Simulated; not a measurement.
Starting geometry of a relaxation of a model of amorphous Si₂₄O₅₀Zr, as a machine-learned potential (CHGNet) left it. It is a model cell: composition and starting density were chosen by hand, and all elements were melted together.

```
CELL_PARAMETERS angstrom
     10.40539     0.00000     0.00000
      0.00000    10.40539     0.00000
      0.00000     0.00000    10.40539
ATOMIC_POSITIONS crystal
  Si 0.52245 0.17562 0.27357
  Si 0.51840 0.79762 0.91567
  Si 0.12309 0.16361 0.52027
  Si 0.18846 0.42535 0.62016
  Si 0.34005 0.86325 0.69230
  Si 0.97124 0.07234 0.29265
  Si 0.84946 0.86286 0.46866
  Si 0.49943 0.26761 0.99604
  Si 0.77959 0.24371 0.92982
  Si 0.44945 0.31416 0.72113
  Si 0.07288 0.90900 0.61142
  Si 0.72261 0.71316 0.35551
  Si 0.71357 0.43496 0.71043
  Si 0.68195 0.41279 0.40221
  Si 0.42427 0.53593 0.03893
  Si 0.35806 0.72389 0.24133
  Si 0.16516 0.52261 0.90465
  Si 0.14806 0.77301 0.02351
  Si 0.78194 0.68798 0.85689
  Si 0.93961 0.57758 0.06157
  Si 0.57589 0.89997 0.19186
  Si 0.23292 0.69293 0.51103
  Si 0.87804 0.34518 0.19713
  Si 0.41386 0.10015 0.54163
  O  0.88042 0.73581 0.37203
  O  0.03894 0.06382 0.60669
  O  0.64948 0.76911 0.83842
  O  0.95034 0.20919 0.21654
  O  0.56052 0.42268 0.74683
  O  0.54816 0.89217 0.03754
  O  0.34006 0.38482 0.63212
  O  0.09598 0.31529 0.55344
  O  0.42669 0.59434 0.18411
  O  0.87343 0.11886 0.92275
  O  0.92511 0.85194 0.60626
  O  0.52715 0.41945 0.02887
  O  0.26795 0.14271 0.56671
  O  0.46164 0.65614 0.94826
  O  0.94094 0.48982 0.19105
  O  0.79973 0.60901 0.99534
  O  0.96689 0.97076 0.17509
  O  0.88929 0.80202 0.86481
  O  0.30420 0.67453 0.37622
  O  0.25057 0.77109 0.13929
  O  0.77605 0.57635 0.74338
  O  0.01369 0.71453 0.08786
  O  0.44991 0.20764 0.13532
  O  0.16244 0.55634 0.53914
  O  0.66353 0.56759 0.36643
  O  0.42104 0.95189 0.58995
  O  0.43441 0.11611 0.38794
  O  0.10267 0.11312 0.37245
  O  0.80755 0.33224 0.05745
  O  0.63115 0.19531 0.95143
  O  0.40619 0.26036 0.86576
  O  0.15176 0.45241 0.76844
  O  0.50321 0.19380 0.63252
  O  0.12259 0.91796 0.97293
  O  0.41390 0.87184 0.82819
  O  0.18826 0.90275 0.71859
  O  0.61487 0.04849 0.23521
  O  0.68148 0.78671 0.22212
  O  0.33575 0.71945 0.62794
  O  0.44725 0.85030 0.26695
  O  0.79111 0.32700 0.79592
  O  0.71238 0.40536 0.55570
  O  0.80770 0.35605 0.33447
  O  0.57298 0.31330 0.33971
  O  0.69482 0.81917 0.47617
  O  0.18216 0.67961 0.90092
  O  0.02632 0.48961 0.96565
  O  0.13925 0.82020 0.49537
  O  0.28468 0.47546 0.99583
  O  0.87345 0.00525 0.40105
  Zr 0.93569 0.94942 0.98609
```

Computed with PBE, scalar-relativistic without spin-orbit coupling (plane waves to 420 eV, PAW). Sampling: the zone centre alone; Fermi-Dirac width 0.02 eV; no spin polarisation. The cell may change its shape at fixed volume.

Neighbours within Si-Si 2.60 Å, Si-O 1.90 Å, Si-Zr 2.93 Å, O-O 1.58 Å, O-Zr 2.65 Å, Zr-Zr 3.41 Å count as bonded. Two cations that share two anions don't count as bonded, nor two that share one unless they lie closer than Si-Si 2.38 Å, Si-Zr 2.85 Å, Zr-Zr 3.32 Å.

Problem. What does the relaxation do?

Solution. The energy falls by 50 meV/atom in 28 steps, and the largest force component goes from 0.83 to 0.028 eV/Å. The calculation finished and met its thresholds. Stress components of up to 2.4 GPa stay. Mean coordination at one set of cut-offs (metal atoms count anions alone where O, N, F or Cl are present): Si 4.00 to 4.00, O 2.00 to 2.00, Zr 4.00 to 4.00.

Problem. Which 12 atoms move most, and how (Å, apart from the cell's own change and a common shift)?

Solution. 
```csv
atom,dx,dy,dz
O28,-0.93,0.09,1.02
O27,-0.07,-0.73,0.89
O67,-0.38,0.87,-0.34
O59,0.86,-0.05,-0.35
O35,0.79,-0.05,0.38
O69,0.51,0.05,0.66
O41,-0.83,0.13,0.02
O37,0.09,0.23,-0.79
O26,0.70,0.10,-0.01
O60,0.70,0.03,0.10
Si7,0.37,-0.18,0.53
O40,0.57,-0.31,0.06
```
